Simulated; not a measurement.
Antifluorite Li2S was calculated with rVV10 (plane waves, PAW).

Numerical settings: plane-wave cutoff 500 eV, 10×10×10 k mesh, gaussian smearing 0.02 eV, scalar-relativistic PAW data made under PBE.

Cell (relaxed at this level):

```
Li2S
1.0
    0.00000     2.84856     2.84856
    2.84856     0.00000     2.84856
    2.84856     2.84856     0.00000
Li S
2 1
Direct
  0.25000   0.25000   0.25000
  0.75000   0.75000   0.75000
  0.00000   0.00000   0.00000
```

### Question
Predict the band gap.

### Answer

- band gap: 3.33 eV (on the SCF k mesh)

The result took roughly 12 core-seconds.
